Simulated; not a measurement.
A structure of (Cd,Mg)Se alloy cell Cd3MgSe4 (wurtzite start) off equilibrium:

```
CELL_PARAMETERS angstrom
      8.72146     0.00000     0.00000
      0.00000     7.55571     0.00000
      0.00000     0.00000     7.12771
ATOMIC_POSITIONS crystal
  Mg 0.00000 0.33721 0.00330
  Cd 0.50000 0.33039 0.99813
  Cd 0.24531 0.83346 0.00109
  Cd 0.75469 0.83346 0.00109
  Cd 0.24531 0.16653 0.50109
  Cd 0.75469 0.16653 0.50109
  Cd 0.50000 0.66961 0.49813
  Mg 0.00000 0.66279 0.50330
  Se 0.00000 0.34142 0.36864
  Se 0.50000 0.33180 0.37569
  Se 0.24296 0.82983 0.37803
  Se 0.75704 0.82983 0.37803
  Se 0.24296 0.17017 0.87803
  Se 0.75704 0.17017 0.87803
  Se 0.50000 0.66820 0.87569
  Se 0.00000 0.65858 0.86864
```

Computed with PBE (plane waves to 420 eV, PAW). Scalar-relativistic, without spin–orbit coupling. Its k-point mesh 3×4×4, Fermi–Dirac width 0.01 eV.

### Question
What forces act on the atoms (eV/Å, in the order given), and what is the pressure?

### Answer
```tsv
atom	Fx	Fy	Fz
Mg1	0.000	-0.043	-0.077
Cd2	0.000	0.041	-0.004
Cd3	0.072	-0.007	-0.040
Cd4	-0.072	-0.007	-0.040
Cd5	0.072	0.007	-0.040
Cd6	-0.072	0.007	-0.040
Cd7	0.000	-0.041	-0.004
Mg8	0.000	0.043	-0.077
Se9	0.000	0.049	0.007
Se10	0.000	-0.034	0.055
Se11	-0.033	-0.005	0.050
Se12	0.033	-0.005	0.050
Se13	-0.033	0.005	0.050
Se14	0.033	0.005	0.050
Se15	0.000	0.034	0.055
Se16	0.000	-0.049	0.007
```

Pressure: -0.51 GPa.
